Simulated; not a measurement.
Effect of 4 layers on PbI2

The parent structure is PbI2 in the CdI2 type structure (space group P-3m1, No. 164; a = 4.5599 Å, c = 7.0539 Å).

Modification: a free-standing slab of 4 layers (12 atoms, 3 a layer) is cut normal to the stacking axis, with 15 Å of vacuum and the in-plane cell relaxed.

Level of theory: r2SCAN+rVV10 (PAW; 500 eV plane waves; no SOC). Settings: 8×8×1 k-points, 0.05 eV Fermi–Dirac smearing, for the changed cell.

The layer's space group (with vacuum) is P-3m1 (No. 164) and the shortest interatomic distance remains 6.115 bohr. The band gap goes up by 0.09 eV to 2.67 eV and the gap character amounts to direct at Γ. The electron mass (in plane) amounts to 0.25 mₑ (at Γ) and the valence-band top at Γ (three highest levels, from the VBM) comes out as 0.00, -0.18, -0.44 eV. The excess energy per area of both faces (slab less bulk energy over the cell's area: twice a surface energy) amounts to 0.19 J/m².

Final structure:

```yaml
crystal:
  lattice:
    - [4.55992, 0.00000, 0.00000]
    - [2.27996, 3.94901, 0.00000]
    - [0.00000, 0.00000, 39.92449]
  atoms:
    - { symbol: I, position: [0.66667, 0.66667, 0.18785] }
    - { symbol: Pb, position: [0.00000, 0.00000, 0.23498] }
    - { symbol: I, position: [0.33333, 0.33333, 0.28210] }
    - { symbol: I, position: [0.66667, 0.66667, 0.36454] }
    - { symbol: Pb, position: [0.00000, 0.00000, 0.41166] }
    - { symbol: I, position: [0.33333, 0.33333, 0.45878] }
    - { symbol: I, position: [0.66667, 0.66667, 0.54122] }
    - { symbol: Pb, position: [0.00000, 0.00000, 0.58834] }
    - { symbol: I, position: [0.33333, 0.33333, 0.63546] }
    - { symbol: I, position: [0.66667, 0.66667, 0.71790] }
    - { symbol: Pb, position: [0.00000, 0.00000, 0.76502] }
    - { symbol: I, position: [0.33333, 0.33333, 0.81215] }
```

Cost of the whole job for the changed cell (relaxation, final SCF and bands): about 14 core-minutes (a rough figure).

The excess energy carries the mismatch between the slab's and the bulk's meshes. Spin-orbit coupling, missing from the scalar runs, can matter with I and Pb. Effective masses come from finite differences of ±0.01 Å⁻¹. No phonon test of stability was made.
